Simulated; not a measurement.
A structure of Al-slab on WS2 (a run towards one local minimum of the spacing) (WS2 trigonal-prismatic (1H); the planes next to the gap being S below and Al above; layers strained to one cell) off equilibrium:

```xyz
57
Lattice="8.3589 0.0000 0.0000 -4.1794 7.2390 0.0000 0.0000 0.0000 31.0030" Properties=species:S:1:pos:R:3 pbc="T T T"
S      1.7912     0.3447     9.0000
S      1.1941     3.4471     9.0000
S      0.5971     6.5496     9.0000
S      4.1794     2.4130     9.0000
S      3.5824     5.5154     9.0000
S      7.1647     1.3789     9.0000
S     -1.7912     4.4813     9.0000
W      0.5971     1.7236    10.5700
W      0.0000     4.8260    10.5700
W      3.5824     0.6894    10.5700
W      2.9853     3.7919    10.5700
W      2.3882     6.8943    10.5700
W      5.9706     2.7577    10.5700
W     -2.9853     5.8601    10.5700
S      1.7912     0.3447    12.1400
S      1.1941     3.4471    12.1400
S      0.5971     6.5496    12.1400
S      4.1794     2.4130    12.1400
S      3.5824     5.5154    12.1400
S      7.1647     1.3789    12.1400
S     -1.7912     4.4813    12.1400
Al     0.0000     0.0000    15.0400
Al    -1.3932     2.4130    15.0400
Al    -2.7863     4.8260    15.0400
Al     2.7863     0.0000    15.0400
Al     1.3931     2.4130    15.0400
Al     0.0000     4.8260    15.0400
Al     5.5726     0.0000    15.0400
Al     4.1794     2.4130    15.0400
Al     2.7863     4.8260    15.0400
Al     0.0000     1.6087    17.3609
Al    -1.3932     4.0217    17.3609
Al    -2.7863     6.4347    17.3609
Al     2.7863     1.6087    17.3609
Al     1.3931     4.0217    17.3609
Al     0.0000     6.4347    17.3609
Al     5.5726     1.6087    17.3609
Al     4.1794     4.0217    17.3609
Al     2.7863     6.4347    17.3609
Al     1.3932     0.8043    19.6819
Al     0.0000     3.2173    19.6819
Al    -1.3932     5.6303    19.6819
Al     4.1794     0.8043    19.6819
Al     2.7863     3.2173    19.6819
Al     1.3932     5.6303    19.6819
Al     6.9657     0.8043    19.6819
Al     5.5726     3.2173    19.6819
Al     4.1794     5.6303    19.6819
Al     0.0000     0.0000    22.0028
Al    -1.3932     2.4130    22.0028
Al    -2.7863     4.8260    22.0028
Al     2.7863     0.0000    22.0028
Al     1.3931     2.4130    22.0028
Al     0.0000     4.8260    22.0028
Al     5.5726     0.0000    22.0028
Al     4.1794     2.4130    22.0028
Al     2.7863     4.8260    22.0028
```

The numbers are results of PBE+D3(BJ) (plane waves to 420 eV, PAW), not measurements. No spin–orbit coupling. Its k-point mesh 5×5×1, Fermi–Dirac width 0.05 eV. A dipole correction is on.

Problem. What forces act on the atoms (eV/Å, in the order given)?

Solution. 
| atom | Fx | Fy | Fz |
|---|---|---|---|
| S1 | 0.004 | -0.002 | -0.147 |
| S2 | 0.000 | 0.001 | -0.145 |
| S3 | 0.000 | -0.001 | -0.145 |
| S4 | 0.000 | 0.000 | -0.135 |
| S5 | -0.003 | -0.002 | -0.147 |
| S6 | 0.000 | 0.004 | -0.147 |
| S7 | 0.001 | 0.000 | -0.145 |
| W8 | -0.017 | 0.017 | -0.136 |
| W9 | 0.000 | 0.000 | -0.156 |
| W10 | 0.016 | -0.019 | -0.143 |
| W11 | -0.024 | -0.004 | -0.143 |
| W12 | -0.006 | -0.023 | -0.136 |
| W13 | 0.008 | 0.023 | -0.143 |
| W14 | 0.023 | 0.006 | -0.136 |
| S15 | 0.057 | -0.062 | 0.296 |
| S16 | 0.046 | -0.061 | 0.306 |
| S17 | 0.030 | 0.070 | 0.306 |
| S18 | 0.000 | 0.000 | 0.329 |
| S19 | -0.082 | -0.019 | 0.296 |
| S20 | 0.025 | 0.081 | 0.296 |
| S21 | -0.075 | -0.009 | 0.306 |
| Al22 | 0.000 | 0.000 | 0.039 |
| Al23 | 0.006 | -0.003 | -0.079 |
| Al24 | 0.037 | 0.001 | -0.075 |
| Al25 | -0.005 | -0.004 | -0.079 |
| Al26 | -0.019 | 0.032 | -0.075 |
| Al27 | 0.000 | 0.000 | 0.049 |
| Al28 | -0.018 | -0.032 | -0.075 |
| Al29 | 0.000 | 0.000 | -0.319 |
| Al30 | -0.001 | 0.006 | -0.079 |
| Al31 | -0.009 | -0.007 | 0.111 |
| Al32 | -0.011 | 0.010 | 0.051 |
| Al33 | -0.001 | 0.011 | 0.111 |
| Al34 | -0.005 | -0.008 | 0.112 |
| Al35 | -0.003 | -0.015 | 0.051 |
| Al36 | 0.014 | 0.005 | 0.051 |
| Al37 | 0.010 | 0.000 | 0.112 |
| Al38 | -0.004 | 0.009 | 0.112 |
| Al39 | 0.010 | -0.004 | 0.111 |
| Al40 | 0.014 | -0.001 | -0.123 |
| Al41 | 0.003 | -0.009 | -0.117 |
| Al42 | -0.009 | 0.002 | -0.117 |
| Al43 | 0.004 | 0.019 | -0.098 |
| Al44 | 0.014 | -0.013 | -0.098 |
| Al45 | 0.007 | 0.007 | -0.117 |
| Al46 | -0.006 | 0.013 | -0.123 |
| Al47 | -0.018 | -0.006 | -0.098 |
| Al48 | -0.008 | -0.012 | -0.123 |
| Al49 | 0.000 | 0.000 | 0.085 |
| Al50 | 0.000 | -0.007 | 0.084 |
| Al51 | 0.002 | -0.017 | 0.083 |
| Al52 | -0.006 | 0.003 | 0.084 |
| Al53 | 0.013 | 0.011 | 0.083 |
| Al54 | 0.000 | 0.000 | 0.095 |
| Al55 | -0.016 | 0.006 | 0.083 |
| Al56 | 0.000 | 0.000 | 0.072 |
| Al57 | 0.006 | 0.004 | 0.084 |
